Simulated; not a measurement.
A working input for a (100) slab of La (cut from a parent of space group no. 194; 4 atoms in the cell) (DFT, LDA (PW92), plane waves, default PAW files made with PBE):

Input:
```yaml
crystal:
  lattice:
    - [3.760953, 0.000000, 0.000000]
    - [0.000000, 6.106260, 0.000000]
    - [0.000000, 0.000000, 17.428500]
  atoms:
    - { symbol: La, position: [0.426909, 0.255916, 0.471502] }
    - { symbol: La, position: [0.426656, 0.750345, 0.342380] }
    - { symbol: La, position: [0.926980, 0.246536, 0.655192] }
    - { symbol: La, position: [0.933739, 0.747202, 0.530926] }
kpoints:
  mp_grid: { grid: [7, 5, 1] }
hamiltonian:
  xc: lda
  pseudopotentials: { kind: paw }
efield:
  axis: 3
  dipole_correction: true
scf:
  occupations: { method: gaussian, width: 0.1 }
output:
  forces: true
  eigenvalues: true
```

The run converged in 11 iterations: free energy E − TS (on the zero of these files) -24300.8841 eV; Fermi level (on the code's own zero) 2.33 eV; largest force (vector length) 0.838 eV/Å. Each of these slips is then made, one at a time:

(1)
```diff
+  convergence: { dr2_threshold: 1.0e+00 eV }
```

(2)
```diff
-  xc: lda
+  xc: pw91
```

Question: Predict the outcome of each change.

Answer: 
(1) A convergence threshold that is too loose. The run converged in 6 iterations, and against the sound input the free energy stays essentially unchanged (within 1 meV/atom) and the largest force hardly changes (0.838 to 0.839 eV/Å). The full log also holds (shortened here): “iter 2 did not close the SCF: its close was put off for the readings that it lacked (scf_convergence_deferred on its scf_iter line)” and “iter 3 did not close the SCF: its close was put off for the readings that it lacked (scf_convergence_deferred on its scf_iter line)”.

(2) A value that the program does not know. The program stopped before any SCF iteration.
```
Error: YAML parse error: error: line 14 column 7: hamiltonian.xc: unknown variant `pw91`, expected one of `lda`, `lda-pw`, `pw92`, `pbe`, `pbesol`, `rpbe`, `revpbe`, `blyp`, `pbe0`, `revpbe0`, `b3lyp`, `b3lyp5`, `hse06`, `wpbeh`, `hiss`, `lc_wpbe`, `cam_b3lyp`, `hf`, `r2scan`, `r2scanh`, `r2scan0`, `r2scan50`
  --> <input>:14:7
   |
12 | [...]
```

The starting cell was generated: these elements placed on a structure prototype, without a prior relaxation; it need not be a known phase or ordering of this composition. The slab is cut from that crystal, and its faces are unrelaxed. Its atoms were displaced at random.

Left out of this page: 1 run of the series stopped by limits of time or memory; 3 runs of the series outside the window shown, repeating another row's setting, or not comparable.
